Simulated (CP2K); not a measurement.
**Converging the cutoff of the density grid: C (P3m1, 4 atoms in the cell)**

```
C
1.0
    2.46738     0.00000     0.00000
   -1.23369     2.13681     0.00000
    0.00000     0.00000     6.73013
C
4
Direct
  0.00000   0.00000   0.25743
  0.00000   0.00000   0.75000
  0.33333   0.66667   0.25000
  0.66667   0.33333   0.75000
```

Computed with PBEsol, GPW, DZVP-MOLOPT-SR-GTH basis, GTH-PBE potentials (GTH_POTENTIALS) (CP2K).

Base settings: CUTOFF = 400 Ry; REL_CUTOFF = 40 Ry; SMEAR/METHOD = GAUSSIAN; SIGMA = 0.1 eV; KPOINTS/SCHEME = MONKHORST-PACK 5 5 2; GAMMA_CENTERED = T; XC_FUNCTIONAL = PBE:PBESOL; C/BASIS_SET = DZVP-MOLOPT-SR-GTH-q4; C/POTENTIAL = GTH-PBE-q4; METHOD = GPW.

The second cell is the first with its lattice scaled by 0.98.

The mesh stays at the base's, so the ladder's end is converged at best in this setting alone.

Only quantities that move along the ladder and can be compared are tabulated.

The starting cell has typed, rounded lattice constants, without a prior relaxation at this level. Its lattice was rescaled by up to half a per cent. One atom was moved a little off its site on purpose. Values carry the incompleteness of an atom-centred basis. The potentials were made for another functional than the one used.

| CUTOFF | free energy less the last step's (meV/atom) | energy of the compressed cell less the first (meV/atom) | pressure (GPa) | largest difference of a force vector from the last step's (eV/Å) |
|---|---|---|---|---|
| 140 Ry | -0.84 | 29.06 | 0.02 | 0.015 |
| 160 Ry | -0.45 | 29.31 | 0.09 | 0.024 |
| 180 Ry | -0.47 | 29.31 | 0.07 | 0.010 |
| 200 Ry | -1.04 | 29.36 | 0.10 | 0.006 |
| 240 Ry | -1.02 | 29.36 | 0.10 | 0.003 |
| 280 Ry | -0.27 | 29.32 | 0.09 | 0.003 |
| 320 Ry | -0.27 | 29.19 | 0.09 | 0.013 |
| 360 Ry | -0.13 | 29.20 | 0.09 | 0.005 |
| 400 Ry | -0.07 | 29.26 | 0.09 | 0.007 |
| 440 Ry | 0.01 | 29.29 | 0.08 | 0.002 |
| 480 Ry | 0.01 | 29.28 | 0.08 | 0.001 |
| 540 Ry | -0.01 | 29.26 | 0.08 | 0.001 |
| 600 Ry | 0.00 | 29.27 | 0.08 | 0.001 |
| 700 Ry | 0.00 | 29.29 | 0.08 | 0.001 |
| 800 Ry | 0.00 | 29.28 | 0.08 | 0.001 |
| 960 Ry | 0.00 | 29.29 | 0.08 | 0.000 |

Coarsest CUTOFF that holds the energy of the compressed cell less the first within 0.2 meV/atom of the last step, with all finer ones: 160 Ry; the step before is off by 0.23 meV/atom.

Coarsest CUTOFF that holds the forces within 0.005 eV/Å of the last step, with all finer ones: 440 Ry; the step before is off by 0.007 eV/Å.

Coarsest CUTOFF that holds the pressure within 0.05 GPa of the last step, with all finer ones: 160 Ry; the step before is off by 0.07 GPa.

The energy difference between the two cells stays within 1 meV/atom of the last step's from 140 Ry on, the total only from 280 Ry on: much of the error is common to both cells and cancels.

Left out of this page: 1 run of the series outside the window shown, repeating another row's setting, or not comparable.
